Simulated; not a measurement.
A bare Al wire along [111], 19 atoms a period, off equilibrium:

```xyz
19
Lattice="18.0000 0.0000 0.0000 0.0000 17.0000 0.0000 0.0000 0.0000 6.9975" Properties=species:S:1:pos:R:3 pbc="T T T"
Al     5.7013     8.5000     4.6650
Al     6.5260     7.0716     0.0000
Al     6.5260     9.9284     0.0000
Al     7.3507     5.6433     2.3325
Al     7.3507     8.5000     2.3325
Al     7.3507    11.3567     2.3325
Al     8.1753     7.0716     4.6650
Al     8.1753     9.9284     4.6650
Al     9.0000     5.6433     0.0000
Al     9.0000     8.5000     0.0000
Al     9.0000    11.3567     6.9975
Al     9.8247     7.0716     2.3325
Al     9.8247     9.9284     2.3325
Al    10.6493     5.6433     4.6650
Al    10.6493     8.5000     4.6650
Al    10.6493    11.3567     4.6650
Al    11.4740     7.0716     6.9975
Al    11.4740     9.9284     6.9975
Al    12.2986     8.5000     2.3325
```

Method: PBE (plane waves to 420 eV, PAW). Mesh 1×1×10. No spin polarisation. Periodic along z alone, with about 11 Å of vacuum beside it. An idealised model, cut from the bulk lattice. Fermi–Dirac width 0.05 eV.

Question: What forces act on the atoms (eV/Å, in the order given)?

Answer: 
| atom | Fx | Fy | Fz |
|---|---|---|---|
| Al1 | 0.491 | 0.000 | 0.435 |
| Al2 | 0.185 | 0.107 | 0.000 |
| Al3 | 0.185 | -0.107 | 0.000 |
| Al4 | 0.246 | 0.425 | -0.435 |
| Al5 | -0.414 | 0.000 | -0.190 |
| Al6 | 0.246 | -0.425 | -0.435 |
| Al7 | -0.207 | -0.359 | 0.189 |
| Al8 | -0.207 | 0.359 | 0.189 |
| Al9 | 0.000 | 0.213 | 0.000 |
| Al10 | 0.000 | 0.000 | 0.000 |
| Al11 | 0.000 | -0.213 | 0.000 |
| Al12 | 0.207 | -0.359 | -0.189 |
| Al13 | 0.207 | 0.359 | -0.189 |
| Al14 | -0.246 | 0.425 | 0.435 |
| Al15 | 0.414 | 0.000 | 0.190 |
| Al16 | -0.246 | -0.425 | 0.435 |
| Al17 | -0.185 | 0.107 | 0.000 |
| Al18 | -0.185 | -0.107 | 0.000 |
| Al19 | -0.491 | 0.000 | -0.435 |
